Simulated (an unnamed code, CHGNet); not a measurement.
## BeF₂ (P3₁21, No. 152): properties by level of theory

```tsv
level (code)	lattice parameter a (Å)	lattice parameter c (Å)
CHGNet-r²SCAN (CHGNet)	4.621	5.124
PBEsol (unnamed code)	4.758	5.205
PBE-D4 (unnamed code)	4.749	5.205
```

The unnamed code's density-functional and Hartree–Fock values are scalar-relativistic unless marked +SOC, with PAW data made under PBE.

Computed values are for the static lattice.

The unnamed code is a quantum-chemistry and plane-wave program.
